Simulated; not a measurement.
Pressure series in BeS

The reference is BeS in the zinc blende structure (space group F-43m, No. 216; a = 4.838 Å).

Cell and atoms are relaxed at each pressure.

Computed with PBEsol, without spin-orbit coupling.

Notes on the quantities. hole mass: degenerate bands, along [100].

```json
[
 {"case": "base", "band gap": "2.91 eV", "hole mass": "0.33, 0.55, 0.55 mₑ (at Γ)", "shortest interatomic distance": "209.5 pm"},
 {"case": "pressure −2 GPa", "band gap": "2.96 eV", "hole mass": "0.33, 0.56, 0.56 mₑ (at Γ)", "shortest interatomic distance": "211.0 pm"},
 {"case": "pressure −1 GPa", "band gap": "2.93 eV", "hole mass": "0.33, 0.55, 0.55 mₑ (at Γ)", "shortest interatomic distance": "210.2 pm"},
 {"case": "pressure 1.8 GPa", "band gap": "2.87 eV", "hole mass": "0.33, 0.53, 0.53 mₑ (at Γ)", "shortest interatomic distance": "208.2 pm"},
 {"case": "pressure 4.2 GPa", "band gap": "2.81 eV", "hole mass": "0.34, 0.52, 0.52 mₑ (at Γ)", "shortest interatomic distance": "206.7 pm"},
 {"case": "pressure 9 GPa", "band gap": "2.71 eV", "hole mass": "0.34, 0.50, 0.50 mₑ (at Γ)", "shortest interatomic distance": "204.0 pm"},
 {"case": "pressure 18 GPa", "band gap": "2.54 eV", "hole mass": "0.35, 0.46, 0.46 mₑ (at Γ)", "shortest interatomic distance": "199.8 pm"},
 {"case": "pressure 30 GPa", "band gap": "2.33 eV", "hole mass": "0.36, 0.42, 0.42 mₑ (at Γ)", "shortest interatomic distance": "195.4 pm"},
 {"case": "pressure 45 GPa", "band gap": "2.10 eV", "hole mass": "0.38 mₑ (at Γ)", "shortest interatomic distance": "191.1 pm"},
 {"case": "pressure 60 GPa", "band gap": "1.89 eV", "hole mass": "0.35, 0.35, 0.39 mₑ (at Γ)", "shortest interatomic distance": "187.5 pm"}
]
```

Load acts through the strain it causes; cell and atoms are relaxed under it. Effective masses come from finite differences of ±0.01 Å⁻¹. No phonon test of stability was made. No other phases were tried under pressure.
